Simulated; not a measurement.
Consider InCuS₂ in the chalcopyrite structure (space group I-42d, No. 122; a = 5.577 Å, c = 11.234 Å). Axes: x, y, z lie along a, b, c of the conventional cell.

(Cell as relaxed with PBE.)

Levels (PAW): PBE (420 eV, spin-orbit coupling left out); r2SCAN (500 eV, spin-orbit coupling left out).

Each level relaxes its own structure.

| base | PBE | r2SCAN |
|---|---|---|
| volume per atom | 21.84 Å³ | 21.21 Å³ |
| lattice parameter a | 5.577 Å | 5.522 Å |
| band gap | zero | 0.36 eV |

The change: uniaxial stress, 5 GPa tension along z, with the cell and atoms free to relax against it.

| quantity | PBE | r2SCAN |
|---|---|---|
| energy relative to the base (free energy F) | +31 meV/atom | +28 meV/atom |
| shortest interatomic distance | 2.361 Å | 2.340 Å |
| band gap | zero | 0.16 eV |

PBE's energy relative to the base lies 2.9 meV/atom above r2SCAN's; PBE's shortest interatomic distance lies 0.021 Å above r2SCAN's (0.9 %); they disagree on the band gap. Neither level is exact; r2SCAN is the comparison here, not a measurement.

The mesh was chosen for an insulator and is coarse for the gapless case. Load acts through the strain it causes; cell and atoms are relaxed under it. Beyond what the load breaks, stability against distortions was not tested. All final runs are without spin polarisation. Gaps under 0.05 eV, about the width of the smearing, are given as zero. A zero or small gap of InCuS2 and InCuS2 under uniaxial stress, 5 GPa tension along z can be the functional's error rather than a property of the material.
